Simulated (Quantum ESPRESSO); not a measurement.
A self-consistent single point of SnS₂ (P-3m1, 3 atoms in the cell) with Quantum ESPRESSO

Method of the run: PBE, PSlibrary PAW (PBE) pseudopotentials (plane waves; Quantum ESPRESSO 7.5).

The input file:

```fortran
&control
    calculation = 'scf'
    outdir = './work'
    pseudo_dir = './'
    tprnfor = .true.
    tstress = .true.
/
&system
    ibrav = 0
    nat = 3
    ntyp = 2
    ecutwfc = 55
    ecutrho = 330
    occupations = 'smearing'
    smearing = 'fermi-dirac'
    degauss = 0.0036749
/
&electrons
    conv_thr = 1.0d-9
/
ATOMIC_SPECIES
Sn   118.7100  Sn.pbe-dn-kjpaw_psl.1.0.0.UPF
S     32.0600  S.pbe-n-kjpaw_psl.1.0.0.UPF
CELL_PARAMETERS angstrom
   3.68606827     0.00000000     0.00000000
  -1.84303414     3.19222876     0.00000000
   0.00000000     0.00000000     6.24876200
ATOMIC_POSITIONS angstrom
Sn    0.00000000    0.00000000    0.00000000
S     0.00000000    2.12815251    1.46627200
S     1.84303414    1.06407626    4.78249000
K_POINTS automatic
7 7 4  0 0 0
```

Output (repeated stretches shortened):

```
     file Sn.pbe-dn-kjpaw_psl.1.0.0.UPF: wavefunction(s)  5S 5P 4D renormalized
     file S.pbe-n-kjpaw_psl.1.0.0.UPF: wavefunction(s)  3S 3P renormalized
     Message from routine setup:
     using ibrav=0 with symmetry is DISCOURAGED, use correct ibrav instead
     G-vector sticks info
     --------------------
     sticks:   dense  smooth     PW     G-vecs:    dense   smooth      PW
     Sum        1111     745    211                50247    27499    4309

     bravais-lattice index     =            0
     lattice parameter (alat)  =       6.9657  a.u.
     unit-cell volume          =     496.1900 (a.u.)^3
     number of atoms/cell      =            3
     number of atomic types    =            2
     number of electrons       =        26.00
     number of Kohn-Sham states=           17
     kinetic-energy cutoff     =      55.0000  Ry
     charge density cutoff     =     330.0000  Ry
     scf convergence threshold =      1.0E-09
     mixing beta               =       0.7000
     number of iterations used =            8  plain     mixing
     Exchange-correlation= SLA  PW   PBX  PBC
                           (   1   4   3   4   0   0   0)

     crystal axes: (cart. coord. in units of alat)
               a(1) = (   1.000000   0.000000   0.000000 )
               a(2) = (  -0.500000   0.866025   0.000000 )
               a(3) = (   0.000000   0.000000   1.695238 )

     reciprocal axes: (cart. coord. in units 2 pi/alat)
               b(1) = (  1.000000  0.577350 -0.000000 )
               b(2) = (  0.000000  1.154701  0.000000 )
               b(3) = (  0.000000 -0.000000  0.589888 )

     ./Sn.pbe-dn-kjpaw_psl.1.0.0.UPF
     Pseudo is Projector augmented-wave + core cor, Zval = 14.0
     Shape of augmentation charge: PSQ
     Using radial grid of 1243 points,  6 beta functions with:
     Q(r) pseudized with 0 coefficients

     ./S.pbe-n-kjpaw_psl.1.0.0.UPF
     Pseudo is Projector augmented-wave + core cor, Zval =  6.0
     Shape of augmentation charge: PSQ
     Using radial grid of 1151 points,  6 beta functions with:
     Q(r) pseudized with 0 coefficients

     atomic species   valence    mass     pseudopotential
     Sn               14.00   118.71000     Sn( 1.00)
     S                 6.00    32.06000     S ( 1.00)

     12 Sym. Ops., with inversion, found

   Cartesian axes

     site n.     atom                  positions (alat units)
         1        Sn     tau(   1) = (   0.0000000   0.0000000   0.0000000  )
         2        S      tau(   2) = (   0.0000000   0.5773503   0.3977875  )
         3        S      tau(   3) = (   0.5000000   0.2886751   1.2974502  )

     number of k points=    28  Fermi-Dirac smearing, width (Ry)=  0.0037
                       cart. coord. in units 2pi/alat
        k(    1) = (   0.0000000   0.0000000   0.0000000), wk =   0.0102041
        k(    2) = (   0.0000000   0.0000000   0.1474719), wk =   0.0204082
        k(    3) = (   0.0000000   0.0000000  -0.2949439), wk =   0.0102041
   [... 25 lines left out ...]

     Dense  grid:    50247 G-vectors     FFT dimensions: (  45,  45,  72)

     Smooth grid:    27499 G-vectors     FFT dimensions: (  36,  36,  60)

     Initial potential from superposition of free atoms

     starting charge      25.9986, renormalised to      26.0000

     Self-consistent Calculation

     iteration #  1     ecut=    55.00 Ry     beta= 0.70
     Davidson diagonalization with overlap
     ethr =  1.00E-02,  avg # of iterations =  4.1

     Threshold (ethr) on eigenvalues was too large:
     Diagonalizing with lowered threshold

     Davidson diagonalization with overlap
     ethr =  5.52E-04,  avg # of iterations =  1.7

     total energy              =    -574.66515456 Ry
     estimated scf accuracy    <       0.13771259 Ry

     iteration #  2     ecut=    55.00 Ry     beta= 0.70
     Davidson diagonalization with overlap
     ethr =  5.30E-04,  avg # of iterations =  2.4

     total energy              =    -574.68986820 Ry
     estimated scf accuracy    <       0.11843195 Ry

     iteration #  3     ecut=    55.00 Ry     beta= 0.70
     Davidson diagonalization with overlap
     ethr =  4.56E-04,  avg # of iterations =  2.0

     total energy              =    -574.71759330 Ry
     estimated scf accuracy    <       0.00485748 Ry

   [... 5 blocks of this kind left out ...]

     iteration #  9     ecut=    55.00 Ry     beta= 0.70
     Davidson diagonalization with overlap
     ethr =  5.28E-11,  avg # of iterations =  1.3

     total energy              =    -574.71872673 Ry
     estimated scf accuracy    <          3.5E-09 Ry

     iteration # 10     ecut=    55.00 Ry     beta= 0.70
     Davidson diagonalization with overlap
     ethr =  1.33E-11,  avg # of iterations =  2.2

     End of self-consistent calculation

          k = 0.0000 0.0000 0.0000 (  3429 PWs)   bands (ev):

   -15.4107 -15.4107 -15.3769 -15.3507 -15.3507  -8.0519  -6.1626   0.2361
     4.8882   4.8882   5.2051   5.2051   5.3299   7.3791   9.1583  10.8429
    10.8429

          k = 0.0000 0.0000 0.1475 (  3406 PWs)   bands (ev):

   -15.4105 -15.4105 -15.3770 -15.3504 -15.3504  -8.0126  -6.2524   0.5217
     4.6202   4.8668   4.8668   5.2381   5.2381   7.8990   9.1746  10.7743
    10.7743

   [... 26 blocks of this kind left out ...]

     the Fermi energy is     6.2208 ev

!    total energy              =    -574.71872673 Ry
     estimated scf accuracy    <          1.3E-10 Ry
     smearing contrib. (-TS)   =      -0.00000000 Ry
     internal energy E=F+TS    =    -574.71872673 Ry

     The total energy is F=E-TS. E is the sum of the following terms:
     one-electron contribution =    -100.34539040 Ry
     hartree contribution      =      65.98801658 Ry
     xc contribution           =     -58.39794550 Ry
     ewald contribution        =    -108.73947469 Ry
     one-center paw contrib.   =    -373.22393272 Ry

     convergence has been achieved in  10 iterations

     Forces acting on atoms (cartesian axes, Ry/au):

     atom    1 type  1   force =     0.00000000   -0.00000000    0.00000000
     atom    2 type  2   force =    -0.00000000   -0.00000000    0.00716708
     atom    3 type  2   force =    -0.00000000   -0.00000000   -0.00716708

     Total force =     0.010136     Total SCF correction =     0.000034

          total   stress  (Ry/bohr**3)                   (kbar)     P=       10.93
   0.00006899   0.00000000   0.00000000           10.15        0.00        0.00
   0.00000000   0.00006899   0.00000000            0.00       10.15        0.00
   0.00000000   0.00000000   0.00008488            0.00        0.00       12.49

   JOB DONE.
```

The run converged in 10 iterations.

The starting cell comes from a database of computed structures (which also holds hypothetical and non-ambient phases and stackings), without a prior relaxation at this level. Its lattice was rescaled by a random factor within 2.5 % of one.

Cost on one core of a shared machine: roughly 30 s.
